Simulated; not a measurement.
Consider Al in the diamond structure (space group Fd-3m, No. 227; a = 5.9975 Å; a hypothetical phase, not in the database extracts checked; relaxed with 0.1 eV smearing). Axes: x, y, z lie along the cube axes.

Calculations: PBEsol, no spin-orbit coupling.

A first run, uniaxial strain ε_xx = −1.12 %, gives secant values C11 ≈ 22 GPa and C12 ≈ 50 GPa from its stress. A second run applies isotropic strain +1.11 %.

Question: What does linear elasticity predict for the bulk modulus −ΔP/(ΔV/V₀) in the second run, and what does the run give?

Answer: Linear elasticity: (C11 + 2 C12)/3 = 41 GPa. The run gives 37 GPa; any difference comes from nonlinear terms at these strains and numerical noise.

C11 lies below C12, which breaks the Born stability criterion C11 > C12: this cubic structure is elastically unstable against tetragonal shear, and only its imposed symmetry holds it in place. Phonons were not computed.
